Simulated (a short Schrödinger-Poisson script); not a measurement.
Structure: symmetric double-gate stack, ZrO2 on p-type Ge(111), at 77 K.

```
layer  material  thickness (nm)  Na (cm⁻³)
-----  --------  --------------  ---------
1          ZrO2             9.6          -
2            Ge               2       4e15
3          ZrO2             9.6          -
```

The device is made up for the run: typed textbook-type constants, with dimensions and the other settings drawn at random. ZrO2: permittivity 25, conduction-band edge (eV) 1.4, gap (eV) 5.7, electron mass (mₑ) 0.3. Ge: permittivity 16, conduction-band edge (eV) 0, gap (eV) 0.664, Nv at 300 K (cm⁻³) 6e18.

Channel valleys (confinement mass, in-plane density-of-states mass, number): L1 1.59, 0.08, 1; L3 0.09, 0.34, 3. At the gates, both at one voltage, the conduction-band edge of layer 1 lies 1.61 eV − eVg above the Fermi level of the channel. Gaps are held at their typed values at every temperature. Mesh 0.03 nm at interfaces.

From a short Schrödinger-Poisson script (our own, NumPy): 1D Poisson equation in equilibrium, electrons quantum, Hartree (BenDaniel-Duke, 12 states a valley, the channel's in-plane mass for all, wave functions ending at the dielectric), parabolic valleys, classical holes, full ionisation, no traps, pinning or gate leakage.

Problem. List the lowest subbands of each valley and their electrons at Vg = 0.9 V.

Solution. 
```tsv
valley	subband	energy from the Fermi level (meV)	electrons (cm⁻²)	share (%)
L1	0	-239.8	8.01e12	77.6
L1	1	-69.1	2.31e12	22.4
L1	2	224.8	< 1e6	0.0
```

All electrons: 1.03e13 cm⁻². Only the L valleys are kept; under strong confinement the Δ valleys of Ge fill too.
